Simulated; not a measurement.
CsSnBr3 (Pm-3m, No. 221, 5 atoms in the cell; start mp-27214) was calculated with dielectric-dependent PBEsol hybrid (plane waves, PAW).

Run with plane-wave cutoff 460 eV, 4×4×4 k mesh, Fermi–Dirac smearing 0.01 eV, exact-exchange fraction 0.117 as found, scalar-relativistic PAW data made under PBE.

Cell (relaxed with PBEsol):

```cif
data_Br3CsSn
_chemical_formula_sum 'Cs1 Sn1 Br3'
_space_group_name_H-M_alt 'Pm-3m'
_space_group_IT_number 221
_space_group_name_Hall '-P 4 2 3'
_cell_length_a 5.76535
_cell_length_b 5.76535
_cell_length_c 5.76535
_cell_angle_alpha 90.000
_cell_angle_beta 90.000
_cell_angle_gamma 90.000
loop_
_atom_site_label
_atom_site_type_symbol
_atom_site_symmetry_multiplicity
_atom_site_Wyckoff_symbol
_atom_site_fract_x
_atom_site_fract_y
_atom_site_fract_z
_atom_site_occupancy
Cs1 Cs 1 a 0.00000 0.00000 0.00000 1
Sn1 Sn 1 b 0.50000 0.50000 0.50000 1
Br1 Br 3 c 0.00000 0.50000 0.50000 1
```

Problem. Predict the band gap and direct gap at Γ.

Solution. 
- band gap: 0.67 eV (on the SCF k mesh)
- direct gap at Γ: 5.91 eV

Spin–orbit coupling is not included.

Static lattice: no zero-point or thermal effects.

A start named mp-… is a Materials Project structure, which need not be a measured phase.
